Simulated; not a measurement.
```
CELL_PARAMETERS angstrom
      4.21475     0.00000     0.00000
      0.00000     4.21475     0.00000
      0.00000     0.00000    33.87626
ATOMIC_POSITIONS crystal
  Al 0.00000 0.00000 0.99906
  As 0.50000 0.00000 0.03945
  Al 0.50000 0.50000 0.07994
  As 0.00000 0.50000 0.12054
  Al 0.00000 0.00000 0.16109
  As 0.50000 0.00000 0.20165
  Al 0.50000 0.50000 0.24221
  As 0.00000 0.50000 0.28276
  Al 0.00000 0.00000 0.32332
  As 0.50000 0.00000 0.36387
  Al 0.50000 0.50000 0.40447
  As 0.00000 0.50000 0.44497
  Al 0.00000 0.00000 0.48535
  P  0.50000 0.00000 0.52198
  In 0.50000 0.50000 0.56646
  P  0.00000 0.50000 0.61037
  In 0.00000 0.00000 0.65432
  P  0.50000 0.00000 0.69826
  In 0.50000 0.50000 0.74221
  P  0.00000 0.50000 0.78615
  In 0.00000 0.00000 0.83009
  P  0.50000 0.00000 0.87404
  In 0.50000 0.50000 0.91795
  P  0.00000 0.50000 0.96243
```

Methods: PBE (plane waves to 420 eV, PAW); HSE06 (plane waves to 420 eV, PAW); HSE06 with spin-orbit coupling (plane waves to 420 eV, PAW). Geometries and values that name no level are of the first. Values not marked SOC have no spin–orbit coupling; PBE gaps are too small against experiment. Its k-point mesh 6×6×1, Fermi–Dirac width 0.01 eV. HSE06 ran on meshes of its own (5×5×4, 4×4×3, 4×4×1); its edges and gaps are taken over the mesh and over extra points off it, mostly where PBE has its edges.

This cell holds two materials in layers. Name them, and give its gap and band alignment.

A (001) superlattice of 6 double layers of AlAs and 6 of InP (both in the zinc blende type), in-plane lattice that of InP; the first cation plane of InP is replaced by that of AlAs, so both interfaces are alike; the cell holds Al7As6P6In5. Offsets are the edge of InP less that of AlAs.
strain of bulk AlAs held on this lattice, in plane and along the normal: +4.05 %, then -4.01 %
PBE gap of the superlattice over the mesh and listed points off it: 0.88 eV
HSE06+SOC gap of the superlattice over the mesh and listed points off it: 1.57 eV
valence offset, InP less AlAs (PBE): -0.08 eV
conduction offset, InP less AlAs (PBE): -0.76 eV
valence offset, InP less AlAs (HSE06 edges on the PBE line-up): -0.06 eV
conduction offset, InP less AlAs (HSE06 edges on the PBE line-up): -0.61 eV
valence offset (HSE06+SOC): -0.10 eV
conduction offset (HSE06+SOC): -0.62 eV
